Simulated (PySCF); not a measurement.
PySCF 2.14.0, BP86/def2-svp, df: Mg(Br)(fmdH)(OH2)2 ([OH2]->[Mg]1(<-[OH2])([Br])[NH]C=[NH]->1), 14 atoms. The geometry is a generated start, not checked to be a minimum at this level.

| Quantity | Result |
|---|---|
| task | energy |
| method | bp86 |
| basis | def2-svp |
| two-electron scheme | density fitting |
| mol.max_memory | 3000 MB |
| mf.max_cycle | 100 |
| mf.init_guess | minao (default) |
| mf.DIIS | CDIIS (default) |
| mf.diis_space | 8 (default) |
| mf.conv_tol | 1e-09 (default) |
| mf.grids.level | 3 (default) |
| basis functions | 155 |
| grid points | 177752 |

```xyz
14

Mg     0.0757    -0.1035    -0.2874
Br     1.1976    -1.2778    -2.0762
C      1.0617     0.7889     1.6200
N      0.6522    -0.4455     1.6018
N      0.8545     1.5143     0.5625
H      1.5666     1.2053     2.5028
H      0.8323    -0.9608     2.4516
H      1.1904     2.4642     0.6192
O     -1.1221     0.8158    -1.7957
H     -0.6909     0.5013    -2.6024
H     -1.5692     1.6450    -1.9809
O     -1.4524    -1.6896    -0.2774
H     -1.5547    -2.1507     0.5606
H     -1.0416    -2.3069    -0.8984
```

One run each on 2 threads, 1 BLAS thread. Values of level_shift (Hartree) tried: 0 (default), 0.1, 0.3, 1.

Task: Predict the course of the Fock builds along this series.

Result: Fewest Fock builds, within one of each other: 0 (default) with 13, 0.1 with 13. The count rises to 41 at 1. All converge to one solution.

```json
[
 {"level_shift (Hartree)": "0 (default)", "Fock builds": "13", "end": "same solution"},
 {"level_shift (Hartree)": "0.1", "Fock builds": "13", "end": "same solution"},
 {"level_shift (Hartree)": "0.3", "Fock builds": "17", "end": "same solution"},
 {"level_shift (Hartree)": "1", "Fock builds": "41", "end": "same solution"}
]
```
